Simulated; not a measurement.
Starting structure for the (221) surface of fluorite-type CoSi2 in its 1x1 cell (cut with top plane Co, bottom plane 2 Si), outermost plane spacing 0.45 Å in the ideal cut.

```xyz
36
Lattice="3.7901 0.0000 0.0000 0.0000 11.3703 0.0000 0.0000 0.0000 26.5000" Properties=species:S:1:pos:R:3 pbc="T T T"
Si     1.8950     1.2634     8.1133
Si     0.0000     6.9485     8.1133
Co     1.8950     8.2119     8.5600
Si     0.0000     9.4752     9.0067
Si     1.8950     3.7901     9.0067
Co     0.0000     5.0535     9.4533
Si     1.8950     6.3168     9.9000
Si     0.0000     0.6317     9.9000
Co     1.8950     1.8950    10.3467
Si     0.0000     3.1584    10.7933
Si     1.8950     8.8435    10.7933
Co     0.0000    10.1069    11.2400
Si     1.8950     0.0000    11.6867
Si     0.0000     5.6851    11.6867
Co     1.8950     6.9485    12.1333
Si     0.0000     8.2119    12.5800
Si     1.8950     2.5267    12.5800
Co     0.0000     3.7901    13.0267
Si     1.8950     5.0535    13.4733
Si     0.0000    10.7386    13.4733
Co     1.8950     0.6317    13.9200
Si     0.0000     1.8950    14.3667
Si     1.8950     7.5802    14.3667
Co     0.0000     8.8435    14.8133
Si     1.8950    10.1069    15.2600
Si     0.0000     4.4218    15.2600
Co     1.8950     5.6851    15.7067
Si     0.0000     6.9485    16.1533
Si     1.8950     1.2634    16.1533
Co     0.0000     2.5267    16.6000
Si     1.8950     3.7901    17.0467
Si     0.0000     9.4752    17.0467
Co     1.8950    10.7386    17.4933
Si     0.0000     0.6317    17.9400
Si     1.8950     6.3168    17.9400
Co     0.0000     7.5802    18.3867
```

Computed with PBE (plane waves to 420 eV, PAW).

Set-up: 36 atoms, Co12Si24, 10.3 Å thick at the start (thin: gaps and levels are the slab's own); mesh 10x4x1; 0.1 eV smearing; dipole correction on; all atoms relaxed; start symmetry kept, larger cells not searched; no spin (magnetic order not tried), no spin-orbit, no U.

Q: Which atoms move most when this structure relaxes, how far, and what energy is gained?

A: the energy falls by 0.38 eV. Moves over a fifth of the largest (Å, atoms counted from 1):

```csv
atom,Δx,Δy,Δz
Si8,0.00,-0.03,-0.22
Si35,0.00,0.20,-0.09
Si2,0.00,-0.02,0.17
Co36,0.00,0.08,-0.12
Co9,0.00,-0.11,0.04
Si1,0.00,0.11,-0.02
Si13,0.00,0.00,0.11
Co21,0.00,0.02,0.11
Si29,0.00,-0.03,0.10
Co30,0.00,0.02,0.11
Co33,0.00,-0.10,0.03
Si22,0.00,0.02,0.10
Si32,0.00,-0.01,-0.09
Si34,0.00,-0.04,-0.09
Si5,0.00,-0.06,0.05
Si10,0.00,-0.07,0.04
Co6,0.00,-0.07,0.02
Co24,0.00,0.00,-0.07
Co15,0.00,-0.01,-0.06
Si16,0.00,0.00,-0.06
Si23,0.00,-0.01,-0.06
Si7,0.00,-0.02,-0.05
Co12,0.00,0.05,0.00
Si28,0.00,0.02,-0.04
```

Path of the relaxation:

```
step  E − E_final (eV)  largest force component (eV/Å)
----  ----------------  ------------------------------
1                0.385                           0.886
2                0.129                           0.465
3                0.019                           0.115
4                0.011                           0.079
6                0.003                           0.037
7                0.000                           0.033
8                0.000                           0.014
```
